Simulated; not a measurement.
Take AlAs in the zinc blende structure (space group F-43m, No. 216; a = 5.6780 Å) as the base.

Structures relaxed with r2SCAN, no spin-orbit coupling.

Base:

Simulated powder pattern, Cu Kα, λ = 1.54184 Å (kinematic, ideal powder, no thermal factors, no anomalous dispersion; the 8 strongest lines at most, above 2 %, up to 2θ = 90°):

```
2θ (°)  I/Imax (%)    hkl
------  ----------  -----
27.20          100  (111)
31.51           19  (200)
45.17           60  (220)
53.53           45  (311)
65.79          9.6  (400)
72.57           18  (331)
83.39           20  (422)
89.74           14  (333)
```

One thing is altered: a fraction x = 0.333 of the Al sites is given to In, ordered in a cell of 6 atoms (starting symmetry Imm2) and fully relaxed.

Starting cell:

```
CELL_PARAMETERS angstrom
      0.00000    -2.91443    -2.91443
     -5.82886     0.00000     0.00000
      2.91443     5.82886    -2.91443
ATOMIC_POSITIONS crystal
  As 0.50000 0.25000 0.00000
  As 0.83333 0.58333 0.66667
  As 0.16667 0.91667 0.33333
  Al 0.00000 0.00000 0.00000
  Al 0.33333 0.33333 0.66667
  In 0.66667 0.66667 0.33333
```

Task: How do the reflections move or split?

Result: 
Simulated powder pattern, Cu Kα, λ = 1.54184 Å (kinematic, ideal powder, no thermal factors, no anomalous dispersion; the 8 strongest lines at most, above 2 %, up to 2θ = 90°):

| 2θ (°) | I/Imax (%) | hkl |
|---|---|---|
| 26.56 | 100 | (101) |
| 30.33 | 10 | (121) |
| 44.05 | 47 | (132) |
| 44.08 | 12 | (060) |
| 44.11 | 12 | (200) |
| 52.13 | 14 | (033) |
| 52.21 | 15 | (161) |
| 52.23 | 15 | (231) |

The indices refer to each structure's own conventional cell; one index is shown for lines that coincide. The space group is now Imm2 (No. 44).

These are small ordered cells, not random alloys; other orderings at the same x differ. Stability against distortions was not tested.
